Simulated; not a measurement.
The parent structure is Al$_{2}$O$_{3}$ in the corundum structure (space group R-3c, No. 167; a = 4.774 Å, c = 13.015 Å (hexagonal axes)). Axes: x lies along a and z along c of the hexagonal cell.

All numbers come from PBEsol (PAW; 420 eV plane waves; scalar-relativistic without spin-orbit coupling).

The change: the cell is stretched by 3.00 % along z with no lateral relaxation; the atoms relax in the strained cell.

Predict the stress tensor and what it implies for the stiffness.

Stress of the strained cell less that of the base (GPa, compression positive):
```
  -3.07    0.00    0.00
   0.00   -3.07    0.00
   0.00    0.00  -13.36
```

Then −Δσ_ii/ε with ε = 0.0300 gives secant stiffness values (nonlinear terms included at this strain): C33 ≈ 445 GPa, C13 ≈ 102 GPa and C23 ≈ 102 GPa.

As a check, the harmonic strain energy −½ V₀ Δσ:ε is 11 meV/atom; the computed energy rise is 11 meV/atom.

No phonon test of stability was made.
